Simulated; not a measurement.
**What pressure 4.5 GPa does to Mg2Si**

Base system: Mg2Si (space group Fm-3m, No. 225; a = 6.338 Å).

One thing is altered: a hydrostatic pressure of 4.5 GPa.

Level of theory: r2SCAN (plane waves to 500 eV, PAW, no spin-orbit coupling). Settings: 9×9×9 k-points, 0.05 eV Fermi–Dirac smearing.

```tsv
quantity	base	changed	shift
density	2.00 g/cm³	2.14 g/cm³	+0.14 g/cm³
lattice parameter a	6.338 Å	6.197 Å	-0.141 Å
shortest interatomic distance	2.744 Å	2.683 Å	-0.061 Å
enthalpy H = E + PV relative to the base's energy	–	+0.58 eV/atom	–
band gap	0.45 eV	0.37 eV	-0.08 eV
gap character	indirect, Γ → X	indirect, Γ → X	–
smallest direct gap	2.48 eV	2.49 eV	+0.01 eV
mean gap deformation potential ΔEg/Δln V	–	+1.2 eV	–
width of the top valence band	2.74 eV	2.90 eV	+0.16 eV
electron mass	0.56 mₑ along k, 0.19 mₑ across (at X)	0.57 mₑ along k, 0.19 mₑ across (at X)	–
hole mass (degenerate bands, along [100])	0.17, 0.34, 0.34 mₑ (at Γ)	0.19, 0.34, 0.34 mₑ (at Γ)	–
```

Load acts through the strain it causes; cell and atoms are relaxed under it. Masses are band curvatures over ±0.01 Å⁻¹ around the edge. Along k means along the line from Γ to the band edge. No phonon test of stability was made.

The program is a quantum-chemistry and plane-wave code.
